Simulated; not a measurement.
# BN, response to strain

Start from BN in the wurtzite structure (space group P6_3mc, No. 186; a = 2.5410 Å, c = 4.2033 Å). Axes: x lies along a and z along c of the hexagonal cell.

Strains are applied to the cell and any free atomic positions relax.

Computed with PBEsol, without spin-orbit coupling.

Notes on the quantities. energy relative to the base: free energy F; pressure: mean of the normal stresses, compression positive.

```json
[
 {"case": "base", "energy relative to the base": "0 meV/atom", "shortest interatomic distance": "1.559 Å", "electron mass": "0.30 mₑ along c, 0.50 mₑ across (at K)", "pressure": "0.00 GPa"},
 {"case": "uniaxial strain ε_zz = −3.00 %", "energy relative to the base": "+18 meV/atom", "shortest interatomic distance": "1.531 Å", "electron mass": "0.29 mₑ along z, 0.50 mₑ across (at K)", "pressure": "13.01 GPa"},
 {"case": "uniaxial strain ε_zz = −2.40 %", "energy relative to the base": "+12 meV/atom", "shortest interatomic distance": "1.539 Å", "electron mass": "0.30 mₑ along z, 0.52 mₑ across (at K)", "pressure": "10.19 GPa"},
 {"case": "uniaxial strain ε_zz = −1.80 %", "energy relative to the base": "+6.5 meV/atom", "shortest interatomic distance": "1.548 Å", "electron mass": "0.29 mₑ along z, 0.50 mₑ across (at K)", "pressure": "7.48 GPa"},
 {"case": "uniaxial strain ε_zz = −1.20 %", "energy relative to the base": "+2.8 meV/atom", "shortest interatomic distance": "1.556 Å", "electron mass": "0.29 mₑ along z, 0.50 mₑ across (at K)", "pressure": "4.88 GPa"},
 {"case": "uniaxial strain ε_zz = −0.60 %", "energy relative to the base": "+0.7 meV/atom", "shortest interatomic distance": "1.558 Å", "electron mass": "0.30 mₑ along z, 0.50 mₑ across (at K)", "pressure": "2.39 GPa"}
]
```

The levels and masses belong to the bands next to the band gap. Masses are band curvatures over ±0.01 Å⁻¹ around the edge; their small, uneven changes from row to row (such as 0.52 mₑ at −2.40 %) are numerical scatter, not a response to strain. Stability against distortions was not tested.
